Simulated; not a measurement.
## Migration barriers: N-vacancy pair in 2H silicon carbide, charge state -1

Defect: N-vacancy pair (N on one host C site, one C site vacant) in 2H silicon carbide, charge state -1. Method: PBE, PAW (plane waves to 420 eV).

Cell of 72 host sites held at the relaxed PBE lattice; the Γ point alone; Fermi-Dirac width 0.01 eV, spin-restricted; finite-size errors left in. Static, classical nuclei. The host's phase is taken as given; its stability against other phases was not computed. The charge state is imposed; whether it is stable for some Fermi level was not computed. Forms of the defect that were not tried may lie lower.

Barriers: single points on a 2×2×2 k-point mesh shifted by half a step along c at the bands' geometries (they differ from the bands' own by up to 0.56 eV, and are uncertain by about as much).

| Route | Start site over the lowest site run (eV) | Hop (Å) | Forward barrier (eV) | Backward barrier (eV) | Neighbours at the start | Neighbours at the saddle | Saddle order | Forward, on the band's own sampling (eV) |
|---|---|---|---|---|---|---|---|---|
| a nearby C atom hops onto the vacant site (N-vacancy distance between ideal sites 3.09 Å throughout) (strongly reconstructed ends) | 0.43 | 2.96 | 2.70 | 2.70 | Si at 1.86, Si at 1.88, Si at 1.94, Si at 2.11 Å | Si at 1.81, 2 Si at 1.89 Å | not checked, on a symmetry element | 2.15 |

Paths come from climbing-image nudged elastic band runs.  A band can be held on a symmetry element, so unchecked saddle points there may be too high. A further band (direct exchange of N with the vacancy (N-vacancy distance between ideal sites 3.09 Å throughout), 3.30 Å) gave 2.29 eV forward on its own sampling, 2.77 eV above the lowest site run, but it shifts strongly with the k-point mesh, so it is not taken as a result. A further band (a nearby C atom hops onto the vacant site (N-vacancy distance between ideal sites 3.09 → 3.10 Å), 3.15 Å) gave 2.93 eV forward on its own sampling, 3.41 eV above the lowest site run, but a shoulder points to a second hump between its images, so it is not taken as a result. A further band (a nearby C atom hops onto the vacant site (N-vacancy distance between ideal sites 3.09 → 5.36 Å), 3.08 Å) gave 2.75 eV forward on its own sampling, 3.24 eV above the lowest site run, but it shifts strongly with the k-point mesh, so it is not taken as a result.

The whole set of runs took very roughly 1.2 core-hours.
